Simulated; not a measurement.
Mo (bcc), {112} plane, cut in the gap of 1.29 Å, slip along 1/2<111>. One fault in a tilted periodic cell of 12 layers (15.486 Å high, held); atoms relax along the normal alone, which with the held height raises the peaks somewhat. Slip vector 2.738 Å long. k-points: Γ-centred 15×9×3 mesh; occupations: Fermi-Dirac, 0.10 eV; spin polarisation not allowed. No spin-orbit coupling.

Question: Predict the shape of the fault-energy line (peak, inner minima, steepest slope) from the program with PBE.

Answer: 
- highest fault energy on the line = 1490 mJ/m² at 0.58 of the slip
- inner minima (faults that can rest on this line) = none on the points computed
- steepest rise (ideal shear stress of rigid slip, from neighbouring points) = 17 GPa
- pressure of the held cell at the peak = 2.01 GPa
(fraction of slip, γ (mJ/m²)): (0.000, 0); (0.083, 179); (0.167, 571); (0.250, 928); (0.333, 1166); (0.417, 1325); (0.500, 1445); (0.583, 1486); (0.667, 1383); (0.750, 1099); (0.833, 642); (0.917, 192)
